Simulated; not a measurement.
# Response to strain in HgS

Take HgS in the zinc blende structure (space group F-43m, No. 216; a = 5.992 Å) as the base. Axes: x, y, z lie along the cube axes.

Strains are applied to the cell and any free atomic positions relax.

Method: Kohn–Sham DFT with the PBE functional, run with PAW and 420 eV plane waves, scalar-relativistic without spin-orbit coupling.

Candidates:
(a) uniaxial strain ε_zz = −1.00 %
(b) uniaxial strain ε_zz = +2.50 %
(c) uniaxial strain ε_zz = −1.50 %

Notes on the quantities. energy relative to the base: free energy F.

**Question.** Order them by energy relative to the base, lowest first.

**Answer.** (a) uniaxial strain ε_zz = −1.00 % (+0.5 meV/atom), (c) uniaxial strain ε_zz = −1.50 % (+1.2 meV/atom), (b) uniaxial strain ε_zz = +2.50 % (+3.1 meV/atom)

A case with no gap was solved on a k-mesh chosen for an insulator, which is coarse for it. Whether these cells are dynamically stable was not tested. All final runs are without spin polarisation.
